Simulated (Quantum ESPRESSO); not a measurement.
## Quantum ESPRESSO run on K₂CaH₂S₂O₉ (P2_1/m, 32 atoms in the cell): self-consistent single point

Computed with LDA (PZ), GBRV 1.5 ultrasoft (LDA) pseudopotentials (plane waves; Quantum ESPRESSO).

This input was run:

```fortran
&control
   calculation = 'scf'
   prefix = 'K2CaH2S2O9'
   outdir = './work'
   pseudo_dir = './'
   tprnfor = .true.
   tstress = .true.
/
&system
   ibrav = 0
   celldm(1) = 11.7964830521
   nat = 32
   ntyp = 5
   ecutwfc = 40
   ecutrho = 200
   occupations = 'smearing'
   smearing = 'marzari-vanderbilt'
   degauss = 0.0099958
/
&electrons
   conv_thr = 1.0d-9
/
ATOMIC_SPECIES
O     15.9990  o_lda_v1.2.uspp.F.UPF
S     32.0600  s_lda_v1.4.uspp.F.UPF
Ca    40.0780  ca_lda_v1.uspp.F.UPF
K     39.0983  k_lda_v1.4.uspp.F.UPF
H      1.0080  h_lda_v1.4.uspp.F.UPF
CELL_PARAMETERS alat
   1.0000000000     0.0000000000     0.0000000000
   0.0000000000     1.1448996625     0.0000000000
  -0.3820672398     0.0000000000     1.5151404181
ATOMIC_POSITIONS crystal
O     0.4495000000    0.2500000000    0.5655000000
O     0.5505000000    0.7500000000    0.4345000000
S     0.2666000000    0.2500000000    0.6373000000
S     0.7334000000    0.7500000000    0.3627000000
Ca    0.3325000000    0.2500000000    0.9679700000
Ca    0.6675000000    0.7500000000    0.0320300000
O     0.0533000000    0.2500000000    0.5305000000
O     0.9467000000    0.7500000000    0.4695000000
O     0.5018000000    0.2500000000    0.2249000000
O     0.4982000000    0.7500000000    0.7751000000
O     0.6938000000    0.0836000000    0.9815000000
O     0.3062000000    0.5836000000    0.0185000000
O     0.3062000000    0.9164000000    0.0185000000
O     0.6938000000    0.4164000000    0.9815000000
O     0.0191000000    0.2500000000    0.1183000000
O     0.9809000000    0.7500000000    0.8817000000
K     0.1956000000    0.0069600000    0.3361000000
K     0.8044000000    0.5069600000    0.6639000000
K     0.8044000000    0.9930400000    0.6639000000
K     0.1956000000    0.4930400000    0.3361000000
S     0.8391000000    0.2500000000    0.9893000000
S     0.1609000000    0.7500000000    0.0107000000
H     0.5710000000    0.1520000000    0.2490000000
H     0.4290000000    0.6520000000    0.7510000000
H     0.4290000000    0.8480000000    0.7510000000
H     0.5710000000    0.3480000000    0.2490000000
O     0.2816000000    0.0838000000    0.7308000000
O     0.7184000000    0.5838000000    0.2692000000
O     0.7184000000    0.9162000000    0.2692000000
O     0.2816000000    0.4162000000    0.7308000000
O     0.9405000000    0.2500000000    0.8664000000
O     0.0595000000    0.7500000000    0.1336000000
K_POINTS automatic
3 2 2  0 0 0
```

Output (repeated stretches shortened):

```
     Message from routine setup:
     using ibrav=0 with symmetry is DISCOURAGED, use correct ibrav instead
     G-vector sticks info
     --------------------
     sticks:   dense  smooth     PW     G-vecs:    dense   smooth      PW
     Sum        2549    2025    557               136069    97281   14099

     bravais-lattice index     =            0
     lattice parameter (alat)  =      11.7965  a.u.
     unit-cell volume          =    2847.5933 (a.u.)^3
     number of atoms/cell      =           32
     number of atomic types    =            5
     number of electrons       =       192.00
     number of Kohn-Sham states=          115
     kinetic-energy cutoff     =      40.0000  Ry
     charge density cutoff     =     200.0000  Ry
     scf convergence threshold =      1.0E-09
     mixing beta               =       0.7000
     number of iterations used =            8  plain     mixing
     Exchange-correlation=  SLA  PZ   NOGX NOGC
                           (   1   1   0   0   0   0   0)

     crystal axes: (cart. coord. in units of alat)
               a(1) = (   1.000000   0.000000   0.000000 )
               a(2) = (   0.000000   1.144900   0.000000 )
               a(3) = (  -0.382067   0.000000   1.515140 )

     reciprocal axes: (cart. coord. in units 2 pi/alat)
               b(1) = (  1.000000 -0.000000  0.252166 )
               b(2) = (  0.000000  0.873439 -0.000000 )
               b(3) = (  0.000000  0.000000  0.660005 )

     ./o_lda_v1.2.uspp.F.UPF
     Pseudo is Ultrasoft + core correction, Zval =  6.0
     Using radial grid of  737 points,  5 beta functions with:
     Q(r) pseudized with  8 coefficients,  rinner =    0.900   0.900   0.900
                                                       0.900   0.900

     ./s_lda_v1.4.uspp.F.UPF
     Pseudo is Ultrasoft + core correction, Zval =  6.0
     Using radial grid of  907 points,  6 beta functions with:
   [... lines left out ...]
        30        O      tau(  30) = (   0.0023853   0.4765072   1.1072646  )
        31        O      tau(  31) = (   0.6094769   0.2862249   1.3127177  )
        32        O      tau(  32) = (   0.0084558   0.8586747   0.2024228  )

     number of k points=     8  Marzari-Vanderbilt smearing, width (Ry)=  0.0100
                       cart. coord. in units 2pi/alat
        k(    1) = (   0.0000000   0.0000000   0.0000000), wk =   0.1666667
        k(    2) = (   0.0000000   0.0000000  -0.3300024), wk =   0.1666667
        k(    3) = (   0.0000000  -0.4367195   0.0000000), wk =   0.1666667
        k(    4) = (   0.0000000  -0.4367195  -0.3300024), wk =   0.1666667
        k(    5) = (   0.3333333   0.0000000   0.0840554), wk =   0.3333333
        k(    6) = (   0.3333333   0.0000000  -0.2459470), wk =   0.3333333
        k(    7) = (   0.3333333  -0.4367195   0.0840554), wk =   0.3333333
        k(    8) = (   0.3333333  -0.4367195  -0.2459470), wk =   0.3333333

     Dense  grid:   136069 G-vectors     FFT dimensions: (  54,  64,  90)

     Smooth grid:    97281 G-vectors     FFT dimensions: (  48,  60,  75)

     Initial potential from superposition of free atoms

     starting charge     189.9792, renormalised to     192.0000
     Self-consistent Calculation

     iteration #  1     ecut=    40.00 Ry     beta= 0.70
     Davidson diagonalization with overlap
     ethr =  1.00E-02,  avg # of iterations =  4.8

     total energy              =   -1057.71546872 Ry
     estimated scf accuracy    <       6.48687925 Ry

     iteration #  2     ecut=    40.00 Ry     beta= 0.70
     Davidson diagonalization with overlap
     ethr =  3.38E-03,  avg # of iterations =  3.4

     total energy              =   -1060.29834555 Ry
     estimated scf accuracy    <       6.51371372 Ry

     iteration #  3     ecut=    40.00 Ry     beta= 0.70
     Davidson diagonalization with overlap
     ethr =  3.38E-03,  avg # of iterations =  2.0

     total energy              =   -1061.02909501 Ry
     estimated scf accuracy    <       0.35646807 Ry

   [... 10 blocks of this kind left out ...]

     iteration # 14     ecut=    40.00 Ry     beta= 0.70
     Davidson diagonalization with overlap
     ethr =  5.70E-12,  avg # of iterations =  5.8

     total energy              =   -1061.32245414 Ry
     estimated scf accuracy    <          2.2E-09 Ry

     iteration # 15     ecut=    40.00 Ry     beta= 0.70
     Davidson diagonalization with overlap
     ethr =  1.14E-12,  avg # of iterations =  5.1
     End of self-consistent calculation

          k = 0.0000 0.0000 0.0000 ( 12173 PWs)   bands (ev):

   -34.3178 -34.3132 -23.9709 -23.9621 -23.9170 -23.9127 -19.6883 -19.6225
   -19.3357 -19.3325 -17.7323 -17.7296 -16.2036 -16.1584 -16.0644 -15.7205
   -15.7138 -15.6806 -15.2015 -15.1934 -15.0172 -14.9518 -14.9237 -14.8783
   -14.8732 -14.8102 -14.8066 -14.7693 -14.7371 -14.6858  -7.9949  -7.9786
    -7.7366  -7.6882  -7.6789  -7.6648  -7.6587  -7.6521  -7.6463  -7.5944
    -7.4765  -7.4615  -6.1678  -6.1643  -5.4192  -4.8559  -4.5739  -4.5352
    -3.1752  -2.9679  -2.8358  -2.8179  -2.7339  -2.4762  -2.3845  -2.3825
    -2.3372  -2.3347  -2.1929  -2.1574  -0.7952  -0.7325  -0.3855  -0.1978
     0.0521   0.1477   0.1989   0.2408   0.2674   0.3904   0.5419   0.5462
     0.6578   0.7047   0.7082   0.8023   0.8615   0.8953   1.0178   1.0290
     1.1933   1.2013   1.2047   1.3586   2.3729   2.4239   2.4795   2.5274
     2.5626   2.6345   2.8628   2.8833   2.9282   2.9334   2.9764   3.0815
     8.4213  10.1379  10.1985  10.3023  10.3546  10.4099  10.4304  10.4668
    10.6357  10.7023  10.7333  10.8109  10.9518  11.2530  11.2952  11.3036
    11.4540  11.6356  11.6724

          k = 0.0000 0.0000-0.3300 ( 12156 PWs)   bands (ev):

   -34.3178 -34.3132 -23.9706 -23.9625 -23.9170 -23.9127 -19.6889 -19.6223
   -19.3356 -19.3322 -17.7307 -17.7304 -16.2034 -16.1583 -16.0645 -15.7201
   -15.7201 -15.6806 -15.1961 -15.1956 -15.0170 -14.9516 -14.9234 -14.8822
   -14.8793 -14.8093 -14.7973 -14.7668 -14.7379 -14.6860  -8.0219  -7.9522
    -7.7253  -7.6903  -7.6794  -7.6719  -7.6582  -7.6570  -7.6452  -7.5961
    -7.4762  -7.4616  -6.1670  -6.1648  -5.3962  -4.8498  -4.6504  -4.4888
    -3.1677  -2.9767  -2.8402  -2.8242  -2.7325  -2.4773  -2.4233  -2.3634
    -2.3085  -2.3035  -2.1928  -2.1818  -0.8132  -0.7231  -0.3855  -0.2034
     0.0683   0.0868   0.2014   0.2048   0.3302   0.4596   0.5651   0.5798
     0.5815   0.6359   0.7352   0.9053   0.9072   0.9751   1.0554   1.0695
     1.0820   1.1228   1.1862   1.2688   2.3728   2.4327   2.4713   2.5021
     2.6080   2.6368   2.8490   2.8657   2.8782   2.9271   3.0462   3.0673
   [... lines left out ...]
     the Fermi energy is     7.1937 ev
!    total energy              =   -1061.32245414 Ry
   [... lines left out ...]

     convergence has been achieved in  15 iterations

     Forces acting on atoms (cartesian axes, Ry/au):

     atom    1 type  1   force =     0.01407065    0.00000000   -0.01037178
     atom    2 type  1   force =    -0.01407065    0.00000000    0.01037178
     atom    3 type  2   force =    -0.00071921    0.00000000    0.01781725
     atom    4 type  2   force =     0.00071921    0.00000000   -0.01781725
     atom    5 type  3   force =     0.00043260   -0.00000000   -0.01107947
     atom    6 type  3   force =    -0.00043260    0.00000000    0.01107947
   [... 21 lines left out ...]
     atom   28 type  1   force =    -0.00095831   -0.01107142   -0.00736940
     atom   29 type  1   force =    -0.00095831    0.01107142   -0.00736940
     atom   30 type  1   force =     0.00095831    0.01107142    0.00736940
     atom   31 type  1   force =     0.00668795   -0.00000000   -0.00364572
     atom   32 type  1   force =    -0.00668795    0.00000000    0.00364572

     Total force =     1.482271     Total SCF correction =     0.000057

          total   stress  (Ry/bohr**3)                   (kbar)     P=       32.64
   0.00007325   0.00000000   0.00016633           10.78        0.00       24.47
   0.00000000   0.00068372   0.00000000            0.00      100.58        0.00
   0.00016633   0.00000000  -0.00009134           24.47        0.00      -13.44

   JOB DONE.
```

The run converged in 15 iterations.

The starting cell comes from a database of published, mostly measured structures (it also holds non-ambient and calculated ones), without a prior relaxation at this level. Its lattice was rescaled by a random factor within 2.5 % of one. The O–H bonds of the water molecules are much too short, as is common for hydrogen positions from X-ray diffraction, and forces on their atoms reach about 16 eV/Å. These squeezed bonds also add strongly to the pressure of about 3 GPa, which therefore doesn't show whether the cell is too small or too large at this level.

Cost on one core of a shared machine: roughly 10 min.
